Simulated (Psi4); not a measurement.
Psi4 1.11, TPSS/def2-svp: Ca(F)(NMe2)(OH2)2 (C[N](C)[Ca](<-[OH2])(<-[OH2])[F]), 17 atoms. The geometry is a generated start, not checked to be a minimum at this level.

```json
{
 "task": "energy",
 "method": "tpss",
 "basis": "def2-svp",
 "memory": "3 GB",
 "maxiter": "100",
 "keys_of_the_molecule_block": "symmetry c1",
 "scf_type": "df (default)",
 "guess": "auto, which took SAD (default)",
 "scf_initial_accelerator": "adiis (default)",
 "e_convergence": "1e-06 (default)",
 "d_convergence": "1e-06 (default)",
 "dft_radial_points": "75 (default)",
 "dft_spherical_points": "302 (default)",
 "basis_functions": "158",
 "grid_points": "360347"
}
```

```xyz
17

Ca    -1.5668     0.5482    -0.0224
F     -1.0961     1.7629     1.3952
N      0.1601    -0.7165    -0.1027
C      1.3823    -0.1010     0.3544
C      0.4257    -1.5156    -1.2723
H      2.1094    -0.8678     0.6616
H      1.8820     0.5093    -0.4322
H      1.1730     0.5389     1.2153
H      0.7800    -0.9212    -2.1399
H      1.2091    -2.2608    -1.0591
H     -0.4786    -2.0500    -1.5679
O     -0.6872     2.3685    -1.1531
H      0.2365     2.0868    -1.2114
H     -0.7605     2.7016    -0.2417
O     -1.9607    -0.8289     1.7764
H     -1.7073    -0.0686     2.3202
H     -1.1006    -1.1858     1.4797
```

One run each on 2 threads. Values of diis_max_vecs tried: 3, 6, 10 (default), 20.

Problem. Predict the course of the SCF iterations along this series.

Solution. Fewest SCF iterations, within one of each other: 6 with 12, 10 (default) with 11, 20 with 11. The count rises to 19 at 3. All converge to one solution.

```tsv
diis_max_vecs	SCF iterations	end
3	19	same solution
6	12	same solution
10 (default)	11	same solution
20	11	same solution
```
